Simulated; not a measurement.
# Bi: element substitutions

Start from Bi in the A7 type structure (space group R-3m, No. 166).

```
CELL_PARAMETERS angstrom
      2.23648     1.29123     3.75997
     -2.23648     1.29123     3.75997
      0.00000    -2.58246     3.75997
ATOMIC_POSITIONS crystal
  Bi 0.23968 0.23968 0.23968
  Bi 0.76032 0.76032 0.76032
```

Each row replaces one element on all its sites; cell and atoms are relaxed.

The values are results of DFT with PBEsol-D3(BJ), PAW potentials and a 420 eV plane-wave cutoff, spin-orbit coupling left out, earlier PAW set, not measurements.

| variant | space group | shortest interatomic distance | density |
|---|---|---|---|
| base | R-3m (No. 166) | 3.063 Å | 10.65 g/cm³ |
| Bi → B | Pm-3m (No. 221) | 1.866 Å | 2.76 g/cm³ |
| Bi → Rh | Pm-3m (No. 221) | 2.478 Å | 11.24 g/cm³ |
| Bi → P | R-3m (No. 166) | 2.326 Å | 3.72 g/cm³ |
| Bi → Os | Im-3m (No. 229) | 2.635 Å | 22.43 g/cm³ |

No phonon test of stability was made. As relaxed here, B, Rh and Os are hypothetical phases, not in the database extracts checked. For P in this form, whether it has been made was not checked. All final runs are without spin polarisation. Rh has a high density of states at the Fermi level and may be magnetic at this level. The D3 term's C6 switches between coordination references near this geometry, which can add small steps to energies. This is not the structure that P has at room temperature and ambient pressure.
